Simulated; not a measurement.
Structure of amorphous Si₃₄N₃₆ (periodic cell): The frame is taken from the quench, at a set temperature of 300 K (mean kinetic temperature of the stretch 336 K), run with the CHGNet potential and a short-range wall. N atoms were pushed apart under 1.9 Å during the dynamics, to hinder bonds among them. The volume is set by the preparation, not predicted. It is a model cell: composition and starting density were chosen by hand, and all elements were melted together. Formal charges leave 28 electrons over. Levels lie close to the Fermi energy in this frame, and no moments were tried. The stretch lasted under a few ps.

```yaml
crystal:
  lattice:
    - [9.33870, 0.00000, 0.00000]
    - [0.00000, 9.33870, 0.00000]
    - [0.00000, 0.00000, 9.33870]
  atoms:
    - { symbol: Si, position: [0.79019, 0.34881, 0.46212] }
    - { symbol: Si, position: [0.39691, 0.77348, 0.27519] }
    - { symbol: Si, position: [0.46201, 0.89376, 0.61547] }
    - { symbol: Si, position: [0.63123, 0.67720, 0.41269] }
    - { symbol: Si, position: [0.12038, 0.24643, 0.38516] }
    - { symbol: Si, position: [0.07048, 0.01574, 0.05109] }
    - { symbol: Si, position: [0.26250, 0.23518, 0.90631] }
    - { symbol: Si, position: [0.01169, 0.07136, 0.57254] }
    - { symbol: Si, position: [0.55237, 0.06998, 0.83649] }
    - { symbol: Si, position: [0.33571, 0.12409, 0.61370] }
    - { symbol: Si, position: [0.56339, 0.38704, 0.56259] }
    - { symbol: Si, position: [0.89534, 0.56007, 0.28653] }
    - { symbol: Si, position: [0.80454, 0.10689, 0.29196] }
    - { symbol: Si, position: [0.06666, 0.59403, 0.10853] }
    - { symbol: Si, position: [0.23950, 0.77270, 0.10715] }
    - { symbol: Si, position: [0.18181, 0.48039, 0.86690] }
    - { symbol: Si, position: [0.01834, 0.76748, 0.82551] }
    - { symbol: Si, position: [0.20048, 0.00143, 0.33835] }
    - { symbol: Si, position: [0.82943, 0.02494, 0.94199] }
    - { symbol: Si, position: [0.47490, 0.15687, 0.34940] }
    - { symbol: Si, position: [0.88864, 0.60334, 0.63002] }
    - { symbol: Si, position: [0.67491, 0.77735, 0.84990] }
    - { symbol: Si, position: [0.48012, 0.47707, 0.88384] }
    - { symbol: Si, position: [0.73271, 0.80994, 0.16423] }
    - { symbol: Si, position: [0.33872, 0.54889, 0.39245] }
    - { symbol: Si, position: [0.26744, 0.60046, 0.60792] }
    - { symbol: Si, position: [0.97751, 0.31174, 0.00874] }
    - { symbol: Si, position: [0.80609, 0.86292, 0.46429] }
    - { symbol: Si, position: [0.71381, 0.51304, 0.02453] }
    - { symbol: Si, position: [0.25297, 0.37359, 0.19017] }
    - { symbol: Si, position: [0.55221, 0.23636, 0.12689] }
    - { symbol: Si, position: [0.75364, 0.33081, 0.77770] }
    - { symbol: Si, position: [0.14356, 0.82815, 0.61833] }
    - { symbol: Si, position: [0.36334, 0.99404, 0.08435] }
    - { symbol: N, position: [0.55691, 0.89146, 0.77828] }
    - { symbol: N, position: [0.46803, 0.23250, 0.52555] }
    - { symbol: N, position: [0.80880, 0.40865, 0.29874] }
    - { symbol: N, position: [0.32540, 0.52405, 0.76577] }
    - { symbol: N, position: [0.80869, 0.92779, 0.29130] }
    - { symbol: N, position: [0.08851, 0.30618, 0.85362] }
    - { symbol: N, position: [0.99492, 0.95237, 0.89946] }
    - { symbol: N, position: [0.07139, 0.39177, 0.13717] }
    - { symbol: N, position: [0.57134, 0.75129, 0.24302] }
    - { symbol: N, position: [0.57601, 0.39036, 0.74282] }
    - { symbol: N, position: [0.73029, 0.14303, 0.81620] }
    - { symbol: N, position: [0.38348, 0.97693, 0.29794] }
    - { symbol: N, position: [0.87330, 0.16122, 0.45525] }
    - { symbol: N, position: [0.57888, 0.39914, 0.04848] }
    - { symbol: N, position: [0.31912, 0.77660, 0.62656] }
    - { symbol: N, position: [0.08033, 0.63611, 0.62897] }
    - { symbol: N, position: [0.63824, 0.15986, 0.27435] }
    - { symbol: N, position: [0.38854, 0.25935, 0.22037] }
    - { symbol: N, position: [0.15486, 0.20390, 0.56657] }
    - { symbol: N, position: [0.73136, 0.88124, 0.99537] }
    - { symbol: N, position: [0.30950, 0.40269, 0.00042] }
    - { symbol: N, position: [0.62264, 0.82599, 0.52706] }
    - { symbol: N, position: [0.11191, 0.90486, 0.19823] }
    - { symbol: N, position: [0.53520, 0.52577, 0.45382] }
    - { symbol: N, position: [0.60441, 0.61481, 0.91190] }
    - { symbol: N, position: [0.84404, 0.71751, 0.75953] }
    - { symbol: N, position: [0.91704, 0.12525, 0.08656] }
    - { symbol: N, position: [0.06567, 0.61369, 0.92022] }
    - { symbol: N, position: [0.22494, 0.10655, 0.02970] }
    - { symbol: N, position: [0.85594, 0.42159, 0.63311] }
    - { symbol: N, position: [0.37678, 0.17094, 0.78779] }
    - { symbol: N, position: [0.82312, 0.66219, 0.43821] }
    - { symbol: N, position: [0.83323, 0.40047, 0.93392] }
    - { symbol: N, position: [0.10078, 0.92177, 0.47316] }
    - { symbol: N, position: [0.52073, 0.08070, 0.02204] }
    - { symbol: N, position: [0.80614, 0.63130, 0.14118] }
```

Computed with PBE, scalar-relativistic without spin-orbit coupling (plane waves to 420 eV, PAW). Sampling: the zone centre alone; Fermi-Dirac width 0.02 eV; no spin polarisation. One k-point is coarse where levels lie close to the Fermi energy, as here: forces can move by some tenths of an eV/Å on a denser mesh.

What static pressure (without the ions' kinetic part) does the frame have on this sampling and cutoff?

4.86 GPa

What forces act on the atoms?


```json
[
 {"atom": "Si1", "Fx": "0.05", "Fy": "-2.38", "Fz": "2.96"},
 {"atom": "Si2", "Fx": "0.39", "Fy": "0.09", "Fz": "1.42"},
 {"atom": "Si3", "Fx": "1.24", "Fy": "-1.72", "Fz": "-0.26"},
 {"atom": "Si4", "Fx": "-1.89", "Fy": "-0.30", "Fz": "0.57"},
 {"atom": "Si5", "Fx": "0.77", "Fy": "-0.48", "Fz": "0.53"},
 {"atom": "Si6", "Fx": "0.26", "Fy": "-1.11", "Fz": "1.63"},
 {"atom": "Si7", "Fx": "-2.07", "Fy": "0.36", "Fz": "0.79"},
 {"atom": "Si8", "Fx": "-1.50", "Fy": "-0.63", "Fz": "0.82"},
 {"atom": "Si9", "Fx": "-0.91", "Fy": "1.20", "Fz": "1.22"},
 {"atom": "Si10", "Fx": "-0.41", "Fy": "2.63", "Fz": "-0.42"},
 {"atom": "Si11", "Fx": "1.28", "Fy": "-2.58", "Fz": "-0.63"},
 {"atom": "Si12", "Fx": "0.39", "Fy": "0.87", "Fz": "0.48"},
 {"atom": "Si13", "Fx": "2.66", "Fy": "0.08", "Fz": "-0.26"},
 {"atom": "Si14", "Fx": "0.25", "Fy": "-0.79", "Fz": "1.04"},
 {"atom": "Si15", "Fx": "-0.99", "Fy": "1.18", "Fz": "-0.48"},
 {"atom": "Si16", "Fx": "-0.96", "Fy": "-0.96", "Fz": "0.64"},
 {"atom": "Si17", "Fx": "-0.37", "Fy": "2.53", "Fz": "-1.23"},
 {"atom": "Si18", "Fx": "-2.88", "Fy": "0.36", "Fz": "-0.72"},
 {"atom": "Si19", "Fx": "0.48", "Fy": "1.44", "Fz": "-1.17"},
 {"atom": "Si20", "Fx": "-2.06", "Fy": "0.19", "Fz": "2.54"},
 {"atom": "Si21", "Fx": "1.96", "Fy": "-1.46", "Fz": "-1.71"},
 {"atom": "Si22", "Fx": "1.23", "Fy": "-2.56", "Fz": "0.01"},
 {"atom": "Si23", "Fx": "-0.38", "Fy": "-0.93", "Fz": "0.11"},
 {"atom": "Si24", "Fx": "-0.50", "Fy": "-0.49", "Fz": "-0.18"},
 {"atom": "Si25", "Fx": "1.63", "Fy": "-0.49", "Fz": "-2.41"},
 {"atom": "Si26", "Fx": "-0.80", "Fy": "-0.55", "Fz": "1.90"},
 {"atom": "Si27", "Fx": "-1.13", "Fy": "-0.79", "Fz": "-1.67"},
 {"atom": "Si28", "Fx": "0.84", "Fy": "1.42", "Fz": "3.13"},
 {"atom": "Si29", "Fx": "0.93", "Fy": "0.30", "Fz": "0.18"},
 {"atom": "Si30", "Fx": "0.16", "Fy": "1.66", "Fz": "0.69"},
 {"atom": "Si31", "Fx": "-0.70", "Fy": "1.44", "Fz": "-2.15"},
 {"atom": "Si32", "Fx": "0.33", "Fy": "0.80", "Fz": "0.11"},
 {"atom": "Si33", "Fx": "-1.68", "Fy": "-0.69", "Fz": "2.15"},
 {"atom": "Si34", "Fx": "0.78", "Fy": "0.20", "Fz": "-0.46"},
 {"atom": "N35", "Fx": "-1.84", "Fy": "2.59", "Fz": "-0.10"},
 {"atom": "N36", "Fx": "-1.67", "Fy": "-2.32", "Fz": "-2.26"},
 {"atom": "N37", "Fx": "0.47", "Fy": "-0.89", "Fz": "-0.05"},
 {"atom": "N38", "Fx": "0.23", "Fy": "-0.35", "Fz": "-0.23"},
 {"atom": "N39", "Fx": "-0.45", "Fy": "-2.46", "Fz": "-2.10"},
 {"atom": "N40", "Fx": "1.91", "Fy": "0.16", "Fz": "0.54"},
 {"atom": "N41", "Fx": "-0.47", "Fy": "-2.21", "Fz": "0.07"},
 {"atom": "N42", "Fx": "0.17", "Fy": "2.27", "Fz": "-0.30"},
 {"atom": "N43", "Fx": "2.37", "Fy": "-0.98", "Fz": "0.25"},
 {"atom": "N44", "Fx": "1.18", "Fy": "-0.19", "Fz": "1.31"},
 {"atom": "N45", "Fx": "-0.19", "Fy": "-0.86", "Fz": "0.75"},
 {"atom": "N46", "Fx": "0.75", "Fy": "0.70", "Fz": "0.07"},
 {"atom": "N47", "Fx": "0.57", "Fy": "1.11", "Fz": "-1.11"},
 {"atom": "N48", "Fx": "-0.62", "Fy": "-1.70", "Fz": "0.35"},
 {"atom": "N49", "Fx": "1.22", "Fy": "0.57", "Fz": "-0.83"},
 {"atom": "N50", "Fx": "-0.04", "Fy": "-0.21", "Fz": "-1.47"},
 {"atom": "N51", "Fx": "-1.17", "Fy": "1.30", "Fz": "-1.11"},
 {"atom": "N52", "Fx": "2.48", "Fy": "-1.85", "Fz": "1.09"},
 {"atom": "N53", "Fx": "1.99", "Fy": "-0.99", "Fz": "0.34"},
 {"atom": "N54", "Fx": "-0.14", "Fy": "-0.42", "Fz": "0.14"},
 {"atom": "N55", "Fx": "0.16", "Fy": "0.69", "Fz": "-1.74"},
 {"atom": "N56", "Fx": "-1.21", "Fy": "-0.77", "Fz": "-1.28"},
 {"atom": "N57", "Fx": "0.81", "Fy": "-0.33", "Fz": "-1.93"},
 {"atom": "N58", "Fx": "-2.26", "Fy": "1.61", "Fz": "-0.92"},
 {"atom": "N59", "Fx": "0.16", "Fy": "2.28", "Fz": "-0.10"},
 {"atom": "N60", "Fx": "-1.59", "Fy": "1.76", "Fz": "1.56"},
 {"atom": "N61", "Fx": "-1.00", "Fy": "2.04", "Fz": "0.30"},
 {"atom": "N62", "Fx": "-0.01", "Fy": "-0.04", "Fz": "0.81"},
 {"atom": "N63", "Fx": "0.18", "Fy": "0.27", "Fz": "0.38"},
 {"atom": "N64", "Fx": "-0.29", "Fy": "-0.28", "Fz": "-0.14"},
 {"atom": "N65", "Fx": "2.20", "Fy": "-2.14", "Fz": "-0.97"},
 {"atom": "N66", "Fx": "-0.14", "Fy": "0.43", "Fz": "0.72"},
 {"atom": "N67", "Fx": "0.31", "Fy": "0.14", "Fz": "0.54"},
 {"atom": "N68", "Fx": "0.74", "Fy": "1.24", "Fz": "-0.28"},
 {"atom": "N69", "Fx": "-0.67", "Fy": "0.51", "Fz": "0.06"},
 {"atom": "N70", "Fx": "-0.55", "Fy": "1.50", "Fz": "-1.49"}
]
```
(forces in eV/Å)
